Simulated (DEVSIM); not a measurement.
System: abrupt In0.49Ga0.51P n-p junction, at 250 K.

```tsv
layer (left to right)	material	thickness (μm)	Nd (cm⁻³)	Na (cm⁻³)	τn (s)	τp (s)
1	In0.49Ga0.51P	0.140	1.3e15	-	1.5e-9	1.5e-9
2	In0.49Ga0.51P	9.80	-	4.8e16	1.5e-9	1.5e-9
```

Left contact: ohmic. Right contact: ohmic. Voltage is applied to the left contact. Recombination: SRH at mid-gap, Auger. Mobility is constant in doping.

This is a model device: material constants are rounded textbook-type values typed into the input, and sizes, dopings and lifetimes were drawn at random. Values at 300 K; Nc and Nv go as T^1.5, mobilities as T to minus their exponent, the gap by Varshni's rule with the affinity fixed.

```tsv
parameter	In0.49Ga0.51P
gap (eV)	1.89
affinity (eV)	4
permittivity	11.8
Nc (cm⁻³)	9e17
Nv (cm⁻³)	1.3e19
μn (cm²/Vs)	1500
μp (cm²/Vs)	80
T exponent of μn	1.66
T exponent of μp	2
Cn (cm⁶/s)	3e-30
Cp (cm⁶/s)	3e-30
Varshni α (eV/K)	0.0005
Varshni β (K)	250
```

Model (solved in DEVSIM): 1D drift-diffusion, Boltzmann statistics, complete ionisation; no tunnelling, impact ionisation, image-force lowering or self-heating.

**Question.** Tabulate band edges, carrier densities and field at zero bias.

**Answer.** Energies count from the Fermi level of the right contact; mesh points crowd at the junctions.

```json
[
 {"x (μm)": "0.000", "Ec (eV)": "0.135", "Ev (eV)": "-1.774", "n (cm⁻³)": "1.3e15", "p (cm⁻³)": "< 1e2", "field (V/cm)": "82000"},
 {"x (μm)": "0.01817", "Ec (eV)": "0.283", "Ev (eV)": "-1.626", "n (cm⁻³)": "1.3e12", "p (cm⁻³)": "< 1e2", "field (V/cm)": "82000"},
 {"x (μm)": "0.04517", "Ec (eV)": "0.505", "Ev (eV)": "-1.404", "n (cm⁻³)": "4.5e7", "p (cm⁻³)": "< 1e2", "field (V/cm)": "82000"},
 {"x (μm)": "0.08329", "Ec (eV)": "0.820", "Ev (eV)": "-1.089", "n (cm⁻³)": "< 1e2", "p (cm⁻³)": "< 1e2", "field (V/cm)": "83000"},
 {"x (μm)": "0.1204", "Ec (eV)": "1.130", "Ev (eV)": "-0.779", "n (cm⁻³)": "< 1e2", "p (cm⁻³)": "2000", "field (V/cm)": "84000"},
 {"x (μm)": "0.1391", "Ec (eV)": "1.287", "Ev (eV)": "-0.622", "n (cm⁻³)": "< 1e2", "p (cm⁻³)": "2800000", "field (V/cm)": "84000"},
 {"x (μm)": "0.1585", "Ec (eV)": "1.438", "Ev (eV)": "-0.472", "n (cm⁻³)": "< 1e2", "p (cm⁻³)": "3.0e9", "field (V/cm)": "70000"},
 {"x (μm)": "0.2119", "Ec (eV)": "1.708", "Ev (eV)": "-0.201", "n (cm⁻³)": "< 1e2", "p (cm⁻³)": "8.6e14", "field (V/cm)": "31000"},
 {"x (μm)": "0.2924", "Ec (eV)": "1.793", "Ev (eV)": "-0.116", "n (cm⁻³)": "< 1e2", "p (cm⁻³)": "4.5e16", "field (V/cm)": "880"},
 {"x (μm)": "0.4405", "Ec (eV)": "1.794", "Ev (eV)": "-0.115", "n (cm⁻³)": "< 1e2", "p (cm⁻³)": "4.8e16", "field (V/cm)": "≈ 0"},
 {"x (μm)": "0.7129", "Ec (eV)": "1.794", "Ev (eV)": "-0.115", "n (cm⁻³)": "< 1e2", "p (cm⁻³)": "4.8e16", "field (V/cm)": "≈ 0"},
 {"x (μm)": "1.408", "Ec (eV)": "1.794", "Ev (eV)": "-0.115", "n (cm⁻³)": "< 1e2", "p (cm⁻³)": "4.8e16", "field (V/cm)": "≈ 0"},
 {"x (μm)": "2.491", "Ec (eV)": "1.794", "Ev (eV)": "-0.115", "n (cm⁻³)": "< 1e2", "p (cm⁻³)": "4.8e16", "field (V/cm)": "≈ 0"},
 {"x (μm)": "4.485", "Ec (eV)": "1.794", "Ev (eV)": "-0.115", "n (cm⁻³)": "< 1e2", "p (cm⁻³)": "4.8e16", "field (V/cm)": "≈ 0"},
 {"x (μm)": "7.495", "Ec (eV)": "1.794", "Ev (eV)": "-0.115", "n (cm⁻³)": "< 1e2", "p (cm⁻³)": "4.8e16", "field (V/cm)": "≈ 0"},
 {"x (μm)": "8.622", "Ec (eV)": "1.794", "Ev (eV)": "-0.115", "n (cm⁻³)": "< 1e2", "p (cm⁻³)": "4.8e16", "field (V/cm)": "≈ 0"},
 {"x (μm)": "9.234", "Ec (eV)": "1.794", "Ev (eV)": "-0.115", "n (cm⁻³)": "< 1e2", "p (cm⁻³)": "4.8e16", "field (V/cm)": "≈ 0"},
 {"x (μm)": "9.567", "Ec (eV)": "1.794", "Ev (eV)": "-0.115", "n (cm⁻³)": "< 1e2", "p (cm⁻³)": "4.8e16", "field (V/cm)": "≈ 0"},
 {"x (μm)": "9.781", "Ec (eV)": "1.794", "Ev (eV)": "-0.115", "n (cm⁻³)": "< 1e2", "p (cm⁻³)": "4.8e16", "field (V/cm)": "≈ 0"},
 {"x (μm)": "9.864", "Ec (eV)": "1.794", "Ev (eV)": "-0.115", "n (cm⁻³)": "< 1e2", "p (cm⁻³)": "4.8e16", "field (V/cm)": "≈ 0"},
 {"x (μm)": "9.910", "Ec (eV)": "1.794", "Ev (eV)": "-0.115", "n (cm⁻³)": "< 1e2", "p (cm⁻³)": "4.8e16", "field (V/cm)": "≈ 0"},
 {"x (μm)": "9.940", "Ec (eV)": "1.794", "Ev (eV)": "-0.115", "n (cm⁻³)": "< 1e2", "p (cm⁻³)": "4.8e16", "field (V/cm)": "≈ 0"}
]
```
